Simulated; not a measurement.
The reference is SrCl$_{2}$ in the fluorite structure (space group Fm-3m, No. 225; a = 7.041 Å).

Structures relaxed with DFT with PBE, PAW potentials and a 420 eV plane-wave cutoff, no spin-orbit coupling.

Base:

Simulated powder pattern, Cu Kα1, λ = 1.54056 Å (kinematic, ideal powder, no thermal factors, no anomalous dispersion; the 14 strongest lines at most, above 2 %, up to 2θ = 90°):

| 2θ (°) | I/Imax (%) | hkl |
|---|---|---|
| 21.85 | 74 | (111) |
| 36.05 | 100 | (220) |
| 42.55 | 39 | (311) |
| 51.90 | 16 | (400) |
| 56.96 | 16 | (331) |
| 64.82 | 32 | (422) |
| 69.29 | 12 | (511) |
| 76.47 | 10.0 | (440) |
| 80.66 | 12 | (531) |
| 87.56 | 15 | (620) |

One thing is altered: a hydrostatic pressure of 3 GPa.

After the change:

Simulated powder pattern, Cu Kα1, λ = 1.54056 Å (kinematic, ideal powder, no thermal factors, no anomalous dispersion; the 14 strongest lines at most, above 2 %, up to 2θ = 90°):

```json
[
 {"2θ (°)": "22.40", "I/Imax (%)": "75", "hkl": "(111)"},
 {"2θ (°)": "36.99", "I/Imax (%)": "100", "hkl": "(220)"},
 {"2θ (°)": "43.68", "I/Imax (%)": "39", "hkl": "(311)"},
 {"2θ (°)": "53.32", "I/Imax (%)": "16", "hkl": "(400)"},
 {"2θ (°)": "58.54", "I/Imax (%)": "16", "hkl": "(331)"},
 {"2θ (°)": "66.66", "I/Imax (%)": "32", "hkl": "(422)"},
 {"2θ (°)": "71.30", "I/Imax (%)": "12", "hkl": "(511)"},
 {"2θ (°)": "78.77", "I/Imax (%)": "10.0", "hkl": "(440)"},
 {"2θ (°)": "83.15", "I/Imax (%)": "12", "hkl": "(531)"}
]
```

The indices refer to the base's conventional cell; one index is shown for lines that coincide.

Load acts through the strain it causes; cell and atoms are relaxed under it. Stability against distortions was not tested.
